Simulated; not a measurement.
Input:

```xyz
6
Lattice="3.9701 0.0000 0.0000 0.0000 3.9701 0.0000 0.0000 0.0000 5.7903" Properties=species:S:1:pos:R:3 pbc="T T T"
Bi     0.0000     1.9851     4.1449
Bi     1.9851     0.0000     1.6454
O      1.9851     1.9851     2.8952
O      0.0000     0.0000     2.8952
F      1.9851     1.9851     0.0000
F      0.0000     0.0000     0.0000
```

A single point on BiOF with a change (uniaxial strain ε_zz = +0.80 %), its geometry relaxed with PBEsol.

Method: PBEsol (PAW; 420 eV plane waves; with spin-orbit coupling). k-mesh 8×8×6 (Γ-centred); smearing 0.05 eV (Fermi–Dirac).

Predict the gap character, band gap, electron mass and smallest direct gap.


```json
{
  "gap_character": "indirect, Z–R (90 % along) → Z",
  "band_gap": "2.15 eV",
  "electron_mass": "1.3 mₑ along k, 0.46 mₑ across (at Z)",
  "smallest_direct_gap": "2.61 eV"
}
```

Single points use the geometry relaxed with PBEsol. Effective masses come from finite differences of ±0.01 Å⁻¹. Along k means along the line from Γ to the band edge. No phonon test of stability was made. The cell was made from BiOF (space group P4/nmm, No. 129) by this change: uniaxial strain ε_zz = +0.80 %.
